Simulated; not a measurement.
Start of a relaxation of (MgO)4/(ZnO)16 wurtzite (0001) superlattice on GaN (MgO held in this type, which need not be the stable form):

```yaml
crystal:
  lattice:
    - [3.21814, 0.00000, 0.00000]
    - [-1.60907, 2.78699, 0.00000]
    - [0.00000, 0.00000, 53.58544]
  atoms:
    - { symbol: Mg, position: [0.33333, 0.66667, 0.00000] }
    - { symbol: O, position: [0.33333, 0.66667, 0.03664] }
    - { symbol: Mg, position: [0.66667, 0.33333, 0.04872] }
    - { symbol: O, position: [0.66667, 0.33333, 0.08535] }
    - { symbol: Mg, position: [0.33333, 0.66667, 0.09744] }
    - { symbol: O, position: [0.33333, 0.66667, 0.13407] }
    - { symbol: Mg, position: [0.66667, 0.33333, 0.14615] }
    - { symbol: O, position: [0.66667, 0.33333, 0.18279] }
    - { symbol: Zn, position: [0.33333, 0.66667, 0.19527] }
    - { symbol: O, position: [0.33333, 0.66667, 0.23311] }
    - { symbol: Zn, position: [0.66667, 0.33333, 0.24559] }
    - { symbol: O, position: [0.66667, 0.33333, 0.28343] }
    - { symbol: Zn, position: [0.33333, 0.66667, 0.29591] }
    - { symbol: O, position: [0.33333, 0.66667, 0.33375] }
    - { symbol: Zn, position: [0.66667, 0.33333, 0.34623] }
    - { symbol: O, position: [0.66667, 0.33333, 0.38407] }
    - { symbol: Zn, position: [0.33333, 0.66667, 0.39655] }
    - { symbol: O, position: [0.33333, 0.66667, 0.43439] }
    - { symbol: Zn, position: [0.66667, 0.33333, 0.44687] }
    - { symbol: O, position: [0.66667, 0.33333, 0.48471] }
    - { symbol: Zn, position: [0.33333, 0.66667, 0.49719] }
    - { symbol: O, position: [0.33333, 0.66667, 0.53503] }
    - { symbol: Zn, position: [0.66667, 0.33333, 0.54751] }
    - { symbol: O, position: [0.66667, 0.33333, 0.58535] }
    - { symbol: Zn, position: [0.33333, 0.66667, 0.59783] }
    - { symbol: O, position: [0.33333, 0.66667, 0.63567] }
    - { symbol: Zn, position: [0.66667, 0.33333, 0.64815] }
    - { symbol: O, position: [0.66667, 0.33333, 0.68599] }
    - { symbol: Zn, position: [0.33333, 0.66667, 0.69847] }
    - { symbol: O, position: [0.33333, 0.66667, 0.73632] }
    - { symbol: Zn, position: [0.66667, 0.33333, 0.74879] }
    - { symbol: O, position: [0.66667, 0.33333, 0.78664] }
    - { symbol: Zn, position: [0.33333, 0.66667, 0.79912] }
    - { symbol: O, position: [0.33333, 0.66667, 0.83696] }
    - { symbol: Zn, position: [0.66667, 0.33333, 0.84944] }
    - { symbol: O, position: [0.66667, 0.33333, 0.88728] }
    - { symbol: Zn, position: [0.33333, 0.66667, 0.89976] }
    - { symbol: O, position: [0.33333, 0.66667, 0.93760] }
    - { symbol: Zn, position: [0.66667, 0.33333, 0.95008] }
    - { symbol: O, position: [0.66667, 0.33333, 0.98792] }
```

Method: PBE (plane waves to 420 eV, PAW). No spin–orbit coupling. Its k-point mesh 9×9×1, Fermi–Dirac width 0.01 eV.

Held fixed: cell quantities a, b, angles; free forces relaxed under 0.02 eV/Å.

### Question
What does it relax into, and how much energy is released?

### Answer
The energy falls by 0.076 eV, and the end has space group P3m1, which the start had and the run cannot lower.

```yaml
crystal:
  lattice:
    - [3.21814, 0.00000, 0.00000]
    - [-1.60907, 2.78699, 0.00000]
    - [0.00000, 0.00000, 53.62752]
  atoms:
    - { symbol: Mg, position: [0.33333, 0.66667, 0.99831] }
    - { symbol: O, position: [0.33333, 0.66667, 0.03536] }
    - { symbol: Mg, position: [0.66667, 0.33333, 0.04772] }
    - { symbol: O, position: [0.66667, 0.33333, 0.08474] }
    - { symbol: Mg, position: [0.33333, 0.66667, 0.09710] }
    - { symbol: O, position: [0.33333, 0.66667, 0.13412] }
    - { symbol: Mg, position: [0.66667, 0.33333, 0.14653] }
    - { symbol: O, position: [0.66667, 0.33333, 0.18362] }
    - { symbol: Zn, position: [0.33333, 0.66667, 0.19687] }
    - { symbol: O, position: [0.33333, 0.66667, 0.23406] }
    - { symbol: Zn, position: [0.66667, 0.33333, 0.24699] }
    - { symbol: O, position: [0.66667, 0.33333, 0.28422] }
    - { symbol: Zn, position: [0.33333, 0.66667, 0.29717] }
    - { symbol: O, position: [0.33333, 0.66667, 0.33439] }
    - { symbol: Zn, position: [0.66667, 0.33333, 0.34734] }
    - { symbol: O, position: [0.66667, 0.33333, 0.38456] }
    - { symbol: Zn, position: [0.33333, 0.66667, 0.39750] }
    - { symbol: O, position: [0.33333, 0.66667, 0.43473] }
    - { symbol: Zn, position: [0.66667, 0.33333, 0.44767] }
    - { symbol: O, position: [0.66667, 0.33333, 0.48490] }
    - { symbol: Zn, position: [0.33333, 0.66667, 0.49784] }
    - { symbol: O, position: [0.33333, 0.66667, 0.53506] }
    - { symbol: Zn, position: [0.66667, 0.33333, 0.54801] }
    - { symbol: O, position: [0.66667, 0.33333, 0.58523] }
    - { symbol: Zn, position: [0.33333, 0.66667, 0.59818] }
    - { symbol: O, position: [0.33333, 0.66667, 0.63540] }
    - { symbol: Zn, position: [0.66667, 0.33333, 0.64834] }
    - { symbol: O, position: [0.66667, 0.33333, 0.68557] }
    - { symbol: Zn, position: [0.33333, 0.66667, 0.69851] }
    - { symbol: O, position: [0.33333, 0.66667, 0.73574] }
    - { symbol: Zn, position: [0.66667, 0.33333, 0.74868] }
    - { symbol: O, position: [0.66667, 0.33333, 0.78591] }
    - { symbol: Zn, position: [0.33333, 0.66667, 0.79885] }
    - { symbol: O, position: [0.33333, 0.66667, 0.83608] }
    - { symbol: Zn, position: [0.66667, 0.33333, 0.84902] }
    - { symbol: O, position: [0.66667, 0.33333, 0.88625] }
    - { symbol: Zn, position: [0.33333, 0.66667, 0.89918] }
    - { symbol: O, position: [0.33333, 0.66667, 0.93642] }
    - { symbol: Zn, position: [0.66667, 0.33333, 0.94942] }
    - { symbol: O, position: [0.66667, 0.33333, 0.98655] }
```
